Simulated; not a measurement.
Model: C(111) 1x1 surface, 12 top atoms, 3 bilayers, bottom bilayer H-capped and fixed, every top atom capped by H; cell 7.5 x 8.7 Å; about 5 Å thick over the host's atoms, 36 atoms held. The numbers are results of PBE-D3(BJ) (plane waves to 420 eV, PAW), not measurements. Sampling: 2x1x1 k points. The slab states were run without spin polarisation. Slab thickness, cell and mesh are as stated and are not converged limits. No zero-point or entropy terms are included. Each state was relaxed from one prepared geometry.

End state of this step: B2H6 exchanges a ligand with a surface C-H group and H2 forms. Atoms near the product:

```csv
atom,x (Å),y (Å),z (Å)
H(30),-0.058,4.348,7.804
H(62),-1.733,5.467,10.120
H(63),-3.758,6.569,7.808
C(80),-2.506,4.353,6.703
C(81),-1.258,6.530,6.702
H(94),-2.474,4.348,7.806
H(95),-1.259,6.527,7.810
B(a0),-4.939,4.408,8.417
B(a1),-5.942,3.810,9.749
H(a2),-5.032,3.214,9.024
H(a3),-6.032,4.894,9.024
H(a4),-1.206,5.164,10.564
H(a5),-4.016,4.954,8.943
H(a6),-6.966,3.203,9.624
H(a7),-5.508,4.067,10.833
```

**Question.** What energy does it take to move H2 into the gas, one a cell, with the surface relaxed behind it, and what are its closest contacts before it leaves?

**Answer.** 0.07 eV. Its closest contacts to the rest of the cell: H(62)...H(95) 2.59 Å, H(62)...H(a5) 2.62 Å, H(62)...H(94) 2.68 Å.
